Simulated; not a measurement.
A periodic model of liquid or glassy (it is in mid-quench) Si12B24N40: The frame is taken from the quench, at a set temperature of 2392 K (mean kinetic temperature of the ramp that ends there 2588 K), run with the CHGNet potential and a short-range wall. N atoms were pushed apart under 1.9 Å during the dynamics, to hinder bonds among them. The volume is set by the preparation, not predicted. It is a model cell: composition and starting density were chosen by hand, and all elements were melted together. The stretch lasted under a few ps.

```
B6N10Si3
1.0
    9.70708     0.00000     0.00000
    0.00000     9.70708     0.00000
    0.00000     0.00000     9.70708
Si B N
12 24 40
Cartesian
  0.96993   6.82406   0.87221
  2.60380   0.11806   3.46496
  2.67614   5.57750   2.12262
  5.00045   5.51282   5.33269
  7.47400   0.06110   2.15655
  0.39832   1.18478   2.91503
  1.40122   8.43407   6.20626
  6.54285   2.57297   3.20303
  1.53668   3.23491   1.78400
  8.26892   3.00611   0.92934
  7.90309   4.56391   5.37414
  6.94369   7.13748   6.35723
  8.23767   0.91961   8.35435
  7.32886   3.79416   7.97266
  4.91583   8.83821   1.91629
  3.04078   9.36361   7.92384
  8.60083   9.34733   6.27950
  4.28326   2.47087   4.48456
  4.19249   3.01542   1.85990
  6.60194   5.25239   0.08547
  6.78003   9.51423   4.62094
  9.38639   4.96498   0.70875
  2.87873   7.01276   4.46132
  4.03447   7.00777   7.06427
  6.15289   6.03574   8.13408
  2.43108   0.15569   0.90068
  9.70095   9.26009   0.33285
  9.11828   3.97153   3.66189
  8.85844   6.46660   8.57368
  5.09296   7.32304   1.12356
  0.69571   5.95182   3.96956
  7.40373   1.93260   6.36047
  3.50518   0.83671   6.10564
  3.51361   1.87950   9.00767
  3.73422   7.76303   9.31994
  4.00589   3.14350   6.66674
  7.69719   3.56859   3.88651
  8.16502   0.82607   6.82866
  7.10043   8.63110   5.42620
  9.35562   4.93873   4.59528
  4.73078   3.11328   3.28028
  5.83537   6.42041   0.34815
  9.59143   8.46954   6.45429
  1.13369   8.47760   0.68023
  7.46886   1.95977   1.81329
  2.80943   0.41019   9.28023
  7.73209   6.93179   7.84072
  3.40418   7.89605   8.02967
  0.18942   2.93661   2.92888
  1.28282   0.53804   4.20013
  2.60063   6.46905   0.62292
  4.31164   2.65072   0.35743
  4.65409   8.50351   0.44859
  2.66522   9.53775   6.34748
  8.00911   2.57374   8.88136
  3.41676   7.13994   3.02330
  7.71423   3.22868   6.56684
  3.97555   1.94104   7.42639
  0.06825   6.03805   9.64952
  8.82572   0.14418   9.26889
  4.27320   3.89187   5.65232
  6.62857   0.72016   3.62770
  3.08037   3.99956   2.23933
  6.84906   5.79963   5.31306
  3.59654   8.97343   2.52690
  0.69184   5.92715   2.56877
  1.99048   1.15023   1.83655
  3.57993   6.58963   5.79866
  5.45575   6.83833   7.10021
  0.51808   3.91441   0.45420
  3.73825   1.22671   4.62509
  1.64874   7.30886   4.86990
  7.73402   4.63029   0.81589
  9.06308   0.06095   2.12983
  6.08650   4.71861   8.46390
  6.21509   8.94145   2.06498
```

Level of theory: PBE, scalar-relativistic without spin-orbit coupling (plane waves to 420 eV, PAW). Sampling: the zone centre alone; Fermi-Dirac width 0.1 eV; no spin polarisation.

What static pressure (without the ions' kinetic part) does the frame have on this sampling and cutoff?

1.50 GPa

Give the forces on the atoms.


```csv
atom,Fx,Fy,Fz
Si1,7.33,6.25,5.59
Si2,1.97,3.96,-0.64
Si3,0.96,5.90,-0.10
Si4,-1.38,0.26,-0.41
Si5,2.97,6.96,0.69
Si6,0.35,-2.58,-0.52
Si7,2.05,-1.02,-4.78
Si8,0.51,-2.72,-0.79
Si9,-0.63,-1.26,-1.42
Si10,1.24,1.45,-5.74
Si11,-0.37,-3.78,-2.17
Si12,0.46,2.75,-1.93
B13,1.11,4.68,0.12
B14,-0.04,-4.96,2.21
B15,-4.49,1.68,-0.86
B16,-1.49,-1.64,1.75
B17,-1.10,-1.75,-0.44
B18,-0.07,2.08,-1.64
B19,-1.45,0.71,-2.81
B20,-0.49,-0.94,2.63
B21,-1.94,4.89,-4.27
B22,-4.55,-2.89,0.25
B23,4.59,-1.91,-0.55
B24,-0.41,1.75,-1.82
B25,-0.57,4.25,0.77
B26,-2.56,-1.75,0.11
B27,0.40,-0.36,2.73
B28,-1.89,-5.22,-2.19
B29,-0.79,0.84,1.06
B30,3.35,-1.97,-3.65
B31,-1.90,1.17,1.81
B32,2.06,-1.72,-0.41
B33,0.85,4.33,-2.12
B34,3.13,-0.54,2.22
B35,-0.23,-1.19,6.91
B36,0.41,-3.85,3.47
N37,0.02,1.42,1.60
N38,-1.75,1.61,1.84
N39,2.67,-5.14,5.54
N40,5.35,4.82,1.26
N41,5.10,-2.05,-1.45
N42,0.13,-1.60,0.44
N43,-3.44,0.21,1.30
N44,-0.80,2.70,-0.82
N45,-3.82,-1.35,1.70
N46,2.13,2.77,-5.44
N47,2.98,-2.60,2.35
N48,-1.26,1.46,-2.28
N49,1.57,0.50,-0.04
N50,-3.86,-0.27,2.46
N51,2.08,-1.25,-0.47
N52,-2.40,-1.49,1.26
N53,-2.04,-1.69,-1.17
N54,0.01,-1.08,5.32
N55,-1.47,0.54,-1.43
N56,0.36,-4.47,2.71
N57,-1.82,5.01,0.43
N58,-1.66,0.91,-1.30
N59,-8.33,2.05,-9.97
N60,-0.54,-0.69,-1.30
N61,1.12,0.87,-2.02
N62,0.07,1.64,3.45
N63,-3.08,-1.89,-1.24
N64,-2.23,0.56,-0.11
N65,0.93,0.02,-1.43
N66,2.20,0.07,-2.10
N67,-1.29,3.13,1.10
N68,2.45,-1.18,-2.55
N69,-0.19,-1.34,2.36
N70,0.98,-4.99,2.66
N71,0.12,-0.59,3.93
N72,-5.95,-0.11,0.25
N73,2.34,1.71,0.31
N74,3.22,-0.83,0.55
N75,4.42,-4.20,-0.48
N76,-1.72,-5.05,-0.27
```
(forces in eV/Å)
